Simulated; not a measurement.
Start from ZrN in the rock salt structure (space group Fm-3m, No. 225; a = 4.5868 Å; relaxed with 0.1 eV smearing). Axes: x, y, z lie along the cube axes.

Calculations: plane-wave PAW DFT at the r2SCAN level (unnamed code 500 eV), without spin-orbit coupling, earlier PAW set.

For the base:

* **Shortest interatomic distance**: 2.293 Å

Modification: tensor shear ε_xy = +2.93 % (engineering shear γ = 0.0586); the atoms relax in the strained cell.

Task: Predict the new energy relative to the base.

Result: The energy rises by 17 meV/atom.

Task: Estimate the effect on the stress.

Result: The stress (xx, yy, zz, yz, xz, xy; compression positive) comes out as (0.4, 0.4, -0.2, 0.0, 0.0, -7.6) GPa.

Task: What does the calculation give for the shortest interatomic distance after the change?

Result: The shortest interatomic distance remains 2.293 Å.

No phonon test of stability was made. All final runs are without spin polarisation. An odd electron count without spin: ZrN.
